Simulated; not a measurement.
Start of a relaxation of zinc blende BP, (110) cell, strained to SiC (held in plane at the lattice of SiC):

```yaml
crystal:
  lattice:
    - [3.09705, 0.00000, 0.00000]
    - [0.00000, 4.37979, 0.00000]
    - [0.00000, 0.00000, 3.30140]
  atoms:
    - { symbol: B, position: [0.00000, 0.00000, 0.00000] }
    - { symbol: P, position: [0.50000, 0.25000, 0.00000] }
    - { symbol: B, position: [0.50000, 0.50000, 0.50000] }
    - { symbol: P, position: [0.00000, 0.75000, 0.50000] }
```

These are PBE (plane waves to 420 eV, PAW) values and carry that method's errors. No spin–orbit coupling. Its k-point mesh 10×7×9, Fermi–Dirac width 0.01 eV.

Held fixed: cell quantities a, b, angles; free forces relaxed under 0.01 eV/Å.

Question: What does it relax into, and how much energy is released?

Answer: The energy falls by 0.030 eV, and the end has space group Imm2, which the start had and the run cannot lower.

```yaml
crystal:
  lattice:
    - [3.09705, 0.00000, 0.00000]
    - [0.00000, 4.37979, 0.00000]
    - [0.00000, 0.00000, 3.25301]
  atoms:
    - { symbol: B, position: [0.00000, 0.99732, 0.00000] }
    - { symbol: P, position: [0.50000, 0.25268, 0.00000] }
    - { symbol: B, position: [0.50000, 0.49732, 0.50000] }
    - { symbol: P, position: [0.00000, 0.75268, 0.50000] }
```
